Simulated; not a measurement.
The parent structure is ZnF$_{2}$ in the rutile structure (space group P4_2/mnm, No. 136; a = 4.801 Å, c = 3.175 Å). Axes: x, y, z lie along a, b, c of the conventional cell.

Method: PBE (PAW, no SOC).

Modification: uniaxial strain ε_zz = +1.20 %, all other strain components held at zero, atoms relaxed at fixed cell.

### Question
Predict the stress tensor and what it implies for the stiffness.

### Answer
Stress of the strained cell less that of the base (GPa, compression positive):
```
  -0.95    0.00    0.00
   0.00   -0.95    0.00
   0.00    0.00   -2.09
```

Then −Δσ_ii/ε with ε = 0.0120 gives relaxed-ion elastic constants: C33 ≈ 174 GPa, C13 ≈ 80 GPa and C23 ≈ 80 GPa.

No phonon test of stability was made.
